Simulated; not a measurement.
# Response to strain in CsSnI3

The parent structure is CsSnI$_{3}$ in the cubic perovskite structure (space group Pm-3m, No. 221; a = 6.130 Å). Axes: x, y, z lie along the cube axes.

Strains are applied to the cell and any free atomic positions relax; under stress the whole cell relaxes.

Levels (PAW): PBEsol (420 eV, no SOC); r2SCAN (500 eV, spin-orbit coupling left out); HSE06 (420 eV, no spin-orbit coupling).

Band gaps by level, all at the geometries relaxed with PBEsol:

| case | PBEsol | r2SCAN | HSE06 |
|---|---|---|---|
| base | 0.10 eV | 0.24 eV | 0.45 eV |
| isotropic strain +3.43 % | 0.54 eV | 0.71 eV | 0.95 eV |
| uniaxial stress, 0.5 GPa compression along x | zero | 0.16 eV | 0.37 eV |

Single points use the geometry relaxed with PBEsol. HSE06 gaps are upper bounds (no full band path). Spin-orbit coupling, missing from the scalar runs, can matter with I. Stability under load was not tested beyond the relaxation. The final runs are not spin-polarised. Many cubic perovskites are stable only at high temperature; tilts and polar distortions were not tested. Gaps under 0.05 eV, about the width of the smearing, are given as zero. The zero or small gap of CsSnI3 can change with the level of theory.
